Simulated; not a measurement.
Surface energy of the (11-22) surface of hcp Ti in its 1x1 cell, outermost plane spacing 1.24 Å in the ideal cut, worked from total energies, which count from the potentials' own zero.

Calculation: PBEsol, at the PBE geometry (plane waves to 420 eV, PAW).

Slab: 18 atoms, 9.9 Å thick at the start (thin: gaps and levels are the slab's own); k 8x7x1, smearing 0.1 eV, dipole-corrected; single point; on the structure that PBE left under its start's symmetry; no spin, no spin-orbit, no U.

```tsv
quantity	value
slab, Ti18	-44522.1230 eV
bulk cell, Ti2, on the slab's in-plane mesh	-4947.7715 eV
area of one face	28.005 Å²
```

Task: What surface energy follows, as the mean over the slab's two faces?

Result: the slab holds N = 9 bulk cells, so E(slab) − N·E(bulk) = 7.820 eV. Divided by 2A = 56.01 Å² this is 139.6 meV/Å², and with 1 eV/Å² = 16.02 J/m², γ = 2.24 J/m².
